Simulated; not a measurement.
WB (Cmcm, No. 63; structure not from a measured cell), treated with LDA (plane waves, PAW).

Settings: plane-wave cutoff 520 eV, 20×20×20 k mesh, Fermi–Dirac smearing of width 0.069 eV, no spin polarisation, scalar-relativistic PAW data made under PBE.

Computed at the level's own relaxed cell.

Hill averages of the elastic tensor: K = 372.7 GPa, G = 208.9 GPa. Volume 10.086 Å³/atom, mean atomic mass 97.326 u.

Q: Work out the density, the sound velocities of a polycrystal and the elastic Debye temperature at this level.

A: ρ = 1.66054 × 97.326/10.086 = 16.024 g/cm³. v_l = √[(K + 4G/3)/ρ] = 6.375 km/s and v_t = √(G/ρ) = 3.611 km/s. The mean follows from 3/v_m³ = 1/v_l³ + 2/v_t³: v_m = 4.015 km/s. Θ_D = (ħ/k_B) v_m (6π²/V)^(1/3) = 76.38 K Å s/km × 4.015 × 1.8040 Å⁻¹ = 553 K, counting all atoms of the cell.

Note: the relaxation could not lower the start's symmetry, so the cell can be a saddle point above a distorted one.

The program is a code for electronic structure.
